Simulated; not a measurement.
Start from Lu in the hcp (Mg type) structure (space group P6_3/mmc, No. 194; relaxed with 0.1 eV smearing).

```yaml
crystal:
  lattice:
    - [3.50616, 0.00000, 0.00000]
    - [-1.75308, 3.03643, 0.00000]
    - [0.00000, 0.00000, 5.48202]
  atoms:
    - { symbol: Lu, position: [0.66667, 0.33333, 0.75000] }
    - { symbol: Lu, position: [0.33333, 0.66667, 0.25000] }
```

Cartesian axes are those of the cell as printed.

Calculations: PBE (plane waves to 420 eV, PAW, no spin-orbit coupling).

Base values:

* **Shortest interatomic distance**: 3.407 Å
* **Pressure**: 0.0 GPa

The change: the cell is stretched by 0.50 % along x with no lateral relaxation; the atoms relax in the strained cell.

Q: What happens to the shortest interatomic distance and pressure?

A: The shortest interatomic distance increases by 0.003 Å to 3.410 Å; the pressure (mean of the normal stresses, compression positive) goes from zero to -0.2 GPa.

Whether these cells are dynamically stable was not tested.

The program is an electronic-structure code.
